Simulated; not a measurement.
## Response to strain in Nb

Base system: Nb in the bcc (W type) structure (space group Im-3m, No. 229; a = 3.2484 Å; relaxed with 0.1 eV smearing). Axes: x, y, z lie along the cube axes.

Strains are applied to the cell and any free atomic positions relax.

Calculations: LDA (plane waves to 420 eV, PAW, without spin-orbit coupling).

Candidates:
(a) uniaxial strain ε_zz = +1.50 %
(b) uniaxial strain ε_zz = −1.00 %
(c) uniaxial strain ε_zz = +0.50 %
(d) uniaxial strain ε_zz = −2.00 %

Notes on the quantities. energy relative to the base: free energy F.

### Question
Order them by energy relative to the base, highest first.

### Answer
(d) uniaxial strain ε_zz = −2.00 % (+6.0 meV/atom), (a) uniaxial strain ε_zz = +1.50 % (+3.2 meV/atom), (b) uniaxial strain ε_zz = −1.00 % (+1.5 meV/atom), (c) uniaxial strain ε_zz = +0.50 % (+0.4 meV/atom)

Stability against distortions was not tested. The final runs are not spin-polarised.

The program is an electronic-structure code.
